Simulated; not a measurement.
The reference is Si (space group Ia-3, No. 206).

```xyz
8
Lattice="-3.3008 3.3008 3.3008 3.3008 -3.3008 3.3008 3.3008 3.3008 -3.3008" Properties=species:S:1:pos:R:3 pbc="T T T"
Si     0.6754     0.6754     0.6754
Si    -0.6754     2.6254     0.6754
Si     0.6754    -0.6754     2.6254
Si     2.6254     0.6754    -0.6754
Si     2.6254     2.6254     2.6254
Si     0.6754     3.9762    -0.6754
Si    -0.6754     0.6754     3.9762
Si     3.9762    -0.6754     0.6754
```

Cartesian axes are those of the cell as printed.

Calculations: plane-wave PAW DFT at the PBEsol level (unnamed code 420 eV), scalar-relativistic without spin-orbit coupling.

Strains are applied to the cell and any free atomic positions relax; under biaxial strain the out-of-plane vector relaxes too.

One change was made to it. Results:

```json
[
 {"quantity": "pressure (mean of the normal stresses, compression positive)", "base": "0.0 GPa", "after": "-4.2 GPa"},
 {"quantity": "energy relative to the base (free energy F)", "base": "0 meV/atom", "after": "+26 meV/atom"}
]
```

Task: What was done to the base?
A. isotropic strain −2.30 %
B. biaxial strain +0.56 %, plane normal [001], relaxed out of plane
C. uniaxial strain ε_yy = +5.29 %
D. isotropic strain +1.47 %

Result: C, uniaxial strain ε_yy = +5.29 %. For comparison, the pressure in the other runs: isotropic strain +1.47 % gives -3.6 GPa; isotropic strain −2.30 % gives 7.3 GPa; biaxial strain +0.56 %, plane normal [001], relaxed out of plane gives -0.7 GPa.

No phonon test of stability was made. This is not the structure that Si has at room temperature and ambient pressure.
